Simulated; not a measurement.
**FeSi$_{2}$ (space group P4/mmm, No. 123; non-magnetic)**

```cif
data_FeSi2
_chemical_formula_sum 'Fe1 Si2'
_space_group_name_H-M_alt 'P4/mmm'
_space_group_IT_number 123
_space_group_name_Hall '-P 4 2'
_cell_length_a 2.67648
_cell_length_b 2.67648
_cell_length_c 5.10678
_cell_angle_alpha 90.000
_cell_angle_beta 90.000
_cell_angle_gamma 90.000
loop_
_atom_site_label
_atom_site_type_symbol
_atom_site_symmetry_multiplicity
_atom_site_Wyckoff_symbol
_atom_site_fract_x
_atom_site_fract_y
_atom_site_fract_z
_atom_site_occupancy
Fe1 Fe 1 a 0.00000 0.00000 0.00000 1
Si1 Si 2 h 0.50000 0.50000 0.27185 1
```

The values are results of PBEsol (PAW, no SOC), not measurements. Settings: 17×17×9 k-points, 0.05 eV Fermi–Dirac smearing.

| Property | Result |
|---|---|
| Volume per atom | 12.19 Å³ |
| Density | 5.08 g/cm³ |
| Band gap | zero |
| Total energy | -1897.787 eV/atom (σ→0; compares only within this code and set-up) |

No phonon test of stability was made. Seeded moments were not kept for the base. All final runs are without spin polarisation.
